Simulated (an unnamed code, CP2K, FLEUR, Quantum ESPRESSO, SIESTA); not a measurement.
ScCuO₂ (P6_3/mmc, 8 atoms in the cell) computed with different codes at matched settings

Self-consistent single point, at a second geometry (lattice scaled by 0.98). First geometry:

```yaml
crystal:
  lattice:
    - [3.22138, 0.00000, 0.00000]
    - [-1.61069, 2.78980, 0.00000]
    - [0.00000, 0.00000, 11.38010]
  atoms:
    - { symbol: Sc, position: [0.00000, 0.00000, 0.00000] }
    - { symbol: Sc, position: [0.00000, 0.00000, 0.50000] }
    - { symbol: Cu, position: [0.66667, 0.33333, 0.75000] }
    - { symbol: Cu, position: [0.33333, 0.66667, 0.25000] }
    - { symbol: O, position: [0.33333, 0.66667, 0.41034] }
    - { symbol: O, position: [0.66667, 0.33333, 0.58966] }
    - { symbol: O, position: [0.66667, 0.33333, 0.91034] }
    - { symbol: O, position: [0.33333, 0.66667, 0.08966] }
```

Shared settings, as the unnamed code writes them: kpoints.mp_grid.grid = 11 11 3; scf.occupations.method = fermi_dirac; scf.occupations.width = 0.05 eV. Potentials and cutoffs stand in the table.

```tsv
code	model	ΔF from the first geometry (meV/atom)	pressure (GPa)	largest force (eV/Å)	gap on the mesh (eV)	cutoff
CP2K	LDA (Pade form), GPW, DZVP-MOLOPT-SR-GTH basis, GTH-PADE potentials (GTH_POTENTIALS)	-10.2	2.97	0.235	2.358	grid 600 Ry
unnamed code	LDA (PW92), PAW files made with PBE	-17.3	0.81	0.134	2.388	420 eV
FLEUR	LDA (Perdew-Zunger), all-electron FLAPW (FLEUR), scalar-relativistic valence	-23.2	–	–	2.381	Kmax 4.7 1/bohr
SIESTA	LDA PW92, numerical atomic orbitals DZP, PseudoDojo LDA standard norm-conserving potentials (rewritten from UPF to PSML)	-20.6	1.05	0.294	2.426	grid 400 Ry
Quantum ESPRESSO	LDA (PZ), GBRV 1.5 ultrasoft (LDA) pseudopotentials	-13.4	1.61	0.021	2.352	50 Ry
```

A dash marks a value that a program does not give, or that is left out as unsure.

Gaps are read on the mesh.

The spread over the programs that give each value: ΔF from the first geometry within 13.0 meV/atom; pressure within 2.16 GPa; largest force within 0.273 eV/Å; gap on the mesh within 0.074 eV.

CP2K and SIESTA use small atom-centred bases, whose incompleteness enters pressures, forces and empty levels differently from a plane-wave cutoff. FLEUR treats all electrons, but the usual bases taken here (sphere radii, linearisation, local orbitals, empty states) were not tested for convergence, so the values are no reference for the others. The unnamed code's pressure is given at a fixed set of plane waves, as the other plane-wave codes print theirs; with its correction for the finite basis it is 1.25 GPa (the shift of 0.44 GPa shows how far the cutoff is from converged). The same LDA comes in different parametrisations, which differ slightly. In the pressure, CP2K (by 1.76) lies more than 1 GPa from the median of the plane-wave programs. In the force vectors, CP2K (by 0.312) and SIESTA (by 0.371) lie more than 0.08 eV/Å from the median of the plane-wave programs.

The starting cell comes from a database of computed structures (which also holds hypothetical and non-ambient phases and stackings), without a prior relaxation at this level. For this run, on top of that: lattice scaled by 0.98.

Keys are those of the unnamed code.
